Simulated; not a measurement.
Consider MgS in the rock salt structure (space group Fm-3m, No. 225; a = 5.1820 Å).

Perturbation: a fraction x = 0.75 of the S sites is given to O, ordered in a cell of 8 atoms (starting symmetry I4/mmm) and fully relaxed.

Levels (PAW): PBEsol (420 eV, no spin-orbit coupling); r2SCAN (500 eV, no SOC); HSE06 (420 eV, no spin-orbit coupling).

At the geometry relaxed with PBEsol, these levels gave the following band gaps, in shuffled order: (a) 3.82 eV, (b) 4.79 eV, (c) 5.43 eV.

Problem. Match each gap to its level.

Solution. (a) PBEsol; (b) r2SCAN; (c) HSE06.

Single points use the geometry relaxed with PBEsol. Each cell is one ordered arrangement of few atoms, which overstates ordering effects compared with a random alloy. Stability against distortions was not tested.
